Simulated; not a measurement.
# The (111)B surface of zinc-blende AlSb, Sb-terminated, OH on every top atom (bottom of the slab: 3 H on 4 bottom sites)

Calculation: PBE (plane waves to 420 eV, PAW).

Slab: 43 atoms, 15.9 Å thick at the start with caps and adatoms; k 3x3x1, smearing 0.025 eV, dipole-corrected; 8 atoms held, the rest relaxed; no symmetry held; spin-polarised, no spin-orbit, no U. The slab shows no gap over 0.04 eV on its mesh. The starting moment vanished. It is one candidate, not shown to be the stable structure of the face.

```
Quantity                                        Value
-----------------------------  ----------------------
work function of the top face                 3.86 eV
energy released by relaxation                 0.93 eV
cost                           roughly 2.2 core-hours
```
